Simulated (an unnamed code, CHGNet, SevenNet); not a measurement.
# How the lattice parameter c of HgI₂ (P4₂/nmc, No. 137; start mp-568742) moves with the method

The crystal is the layered orange form of HgI₂ with 24 atoms per cell, which is metastable. The stable red form has the same space group but a smaller cell. No measured value is used here.

```csv
level (code),value (Å)
CHGNet 0.3.0 (CHGNet),13.127
SevenNet-0 (SevenNet),13.709
SevenNet-l3i5 (SevenNet),16.551
LDA (unnamed code),___
PBE (unnamed code),___
PBEsol (unnamed code),12.366
PBE-D3(BJ) (unnamed code),12.283
PBE-D4 (unnamed code),12.254
r²SCAN (unnamed code),___
r²SCAN-D4 (unnamed code),12.522
r²SCAN+rVV10 (unnamed code),12.381
```

**Question.** Fill in the missing entries.

**Answer.** 
- LDA (unnamed code), value (Å): 11.914
- PBE (unnamed code), value (Å): 14.041
- r²SCAN (unnamed code), value (Å): 12.806

Density-functional levels without +SOC have no spin–orbit coupling. CHGNet 0.3.0, SevenNet-0, SevenNet-l3i5, LDA, PBE, PBEsol, PBE-D3(BJ), PBE-D4, r²SCAN, r²SCAN-D4, r²SCAN+rVV10: the relaxation could not lower the start's symmetry, so the cell can be a saddle point above a distorted one. SevenNet-l3i5: the cell moved over 20 % in volume from its start. The unnamed code's density-functional and Hartree–Fock values are scalar-relativistic unless marked +SOC, with PAW data made under PBE.

Machine-learned potentials (CHGNet 0.3.0, SevenNet-0, SevenNet-l3i5) are trained on DFT data, which may include these solids.

A start named mp-… is a Materials Project structure, which can be a computed phase never made.
